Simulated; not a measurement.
The reference is Co₂C (space group Pnnm, No. 58; non-magnetic).

```
Co2C
1.0
    4.30107     0.00000     0.00000
    0.00000     4.31411     0.00000
    0.00000     0.00000     2.84028
Co C
4 2
Direct
  0.35276   0.25620   0.00000
  0.64724   0.74380   0.00000
  0.14724   0.75620   0.50000
  0.85276   0.24380   0.50000
  0.00000   0.00000   0.00000
  0.50000   0.50000   0.50000
```

Cartesian axes are those of the cell as printed.

Calculations: PBEsol (PAW; 420 eV plane waves; no spin-orbit coupling).

Strains are applied to the cell and any free atomic positions relax; under biaxial strain the out-of-plane vector relaxes too.

One change was made to it. Results:

```csv
quantity,base,after
volume per atom,8.78 Å³,8.93 Å³
"pressure (mean of the normal stresses, compression positive)",0.0 GPa,-4.3 GPa
band gap,zero,zero
```

Task: Which change produced these results?
A. uniaxial strain ε_zz = +2.23 %
B. uniaxial strain ε_zz = +2.59 %
C. biaxial strain +1.54 %, plane normal [001], relaxed out of plane

Result: C, biaxial strain +1.54 %, plane normal [001], relaxed out of plane. For comparison, the pressure in the other runs: uniaxial strain ε_zz = +2.23 % gives -6.2 GPa; uniaxial strain ε_zz = +2.59 % gives -7.1 GPa.

Without a gap, meshes like the base's 11×11×16 leave anisotropic stresses uncertain by several tenths of a GPa, and small strain energies with them. Whether these cells are dynamically stable was not tested. Starting moments died away, wholly or in part, for the base; another magnetic solution may exist. All final runs are without spin polarisation.
